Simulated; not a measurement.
Consider a 32-atom cell of (Si,Ge,Sn) started in the diamond structure, site fractions Si 0.250, Ge 0.312, Sn 0.438, short-range order +0.33 among the nearest mixed sites of the first mixed sublattice (0 is random, a negative value favours unlike neighbours), space group P1 at the end. Its start:

```yaml
crystal:
  lattice:
    - [-5.43484, 5.72470, 5.76764]
    - [6.11580, -5.35491, 6.07466]
    - [6.20408, 6.12722, -5.40751]
  atoms:
    - { symbol: Sn, position: [0.06206, 0.31633, 0.77071] }
    - { symbol: Sn, position: [0.01785, 0.43609, 0.46401] }
    - { symbol: Si, position: [0.97012, 0.70204, 0.22400] }
    - { symbol: Sn, position: [0.26349, 0.08403, 0.80390] }
    - { symbol: Ge, position: [0.03281, 0.00279, 0.03598] }
    - { symbol: Sn, position: [0.29002, 0.28157, 0.52567] }
    - { symbol: Si, position: [0.23745, 0.47870, 0.22381] }
    - { symbol: Ge, position: [0.50775, 0.75267, 0.72914] }
    - { symbol: Si, position: [0.24250, 0.74167, 0.00637] }
    - { symbol: Sn, position: [0.50162, 0.95643, 0.51393] }
    - { symbol: Sn, position: [0.57069, 0.32246, 0.40793] }
    - { symbol: Ge, position: [0.79071, 0.57450, 0.80253] }
    - { symbol: Si, position: [0.50913, 0.50982, 0.00979] }
    - { symbol: Ge, position: [0.70811, 0.76824, 0.43379] }
    - { symbol: Ge, position: [0.69984, 0.93592, 0.15518] }
    - { symbol: Ge, position: [0.77830, 0.25934, 0.00343] }
    - { symbol: Si, position: [0.27745, 0.52536, 0.02198] }
    - { symbol: Sn, position: [0.24354, 0.76220, 0.75706] }
    - { symbol: Sn, position: [0.17014, 0.93107, 0.46808] }
    - { symbol: Sn, position: [0.54597, 0.29021, 0.08616] }
    - { symbol: Ge, position: [0.24340, 0.24227, 0.23075] }
    - { symbol: Ge, position: [0.51619, 0.52520, 0.77871] }
    - { symbol: Ge, position: [0.45478, 0.66178, 0.45382] }
    - { symbol: Ge, position: [0.75336, 0.99182, 0.95233] }
    - { symbol: Sn, position: [0.46353, 0.99210, 0.21054] }
    - { symbol: Sn, position: [0.71633, 0.27588, 0.72962] }
    - { symbol: Sn, position: [0.86904, 0.63473, 0.58351] }
    - { symbol: Si, position: [0.01262, 0.75613, 0.02599] }
    - { symbol: Si, position: [0.72666, 0.71837, 0.19772] }
    - { symbol: Sn, position: [0.91492, 0.98260, 0.74439] }
    - { symbol: Sn, position: [0.91764, 0.11487, 0.43339] }
    - { symbol: Si, position: [0.99199, 0.47281, 0.21580] }
```

The mixing enthalpy is taken against the end members in the diamond type, relaxed in the same cell and mesh.

Method: PBE (plane waves to 420 eV, PAW). Spin–orbit coupling is left out. Its k-point mesh 3×3×3, Fermi–Dirac width 0.01 eV.

```json
[
 {"end member": "Si", "weight": "0.250", "volume per atom (Å³)": "20.46", "PBE gap (eV)": "0.61"},
 {"end member": "Ge", "weight": "0.312", "volume per atom (Å³)": "23.89", "PBE gap (eV)": "0.00"},
 {"end member": "Sn", "weight": "0.438", "volume per atom (Å³)": "36.76", "PBE gap (eV)": "0.00"}
]
```

Question: Predict the alloy's volume, bond lengths, mixing enthalpy and gap.

Answer: 
| Property | Result |
|---|---|
| volume per atom | 27.84 Å³ |
| Sn–Sn bonds (within 1.22 times the sum of covalent radii) | 2.810 Å on average, from 2.788 to 2.841 (18) |
| Ge–Sn bonds (within 1.22 times the sum of covalent radii) | 2.681 Å on average, from 2.645 to 2.744 (14) |
| Si–Si bonds (within 1.22 times the sum of covalent radii) | 2.443 Å on average, from 2.386 to 2.489 (9) |
| Ge–Ge bonds (within 1.22 times the sum of covalent radii) | 2.540 Å on average, from 2.488 to 2.609 (9) |
| mixing enthalpy per site of the mixed sublattice | 98 meV |
| departure of the mean lattice parameter from Vegard's line | -0.3 % |
| PBE gap over the mesh and listed points off it | closed or nearly so |
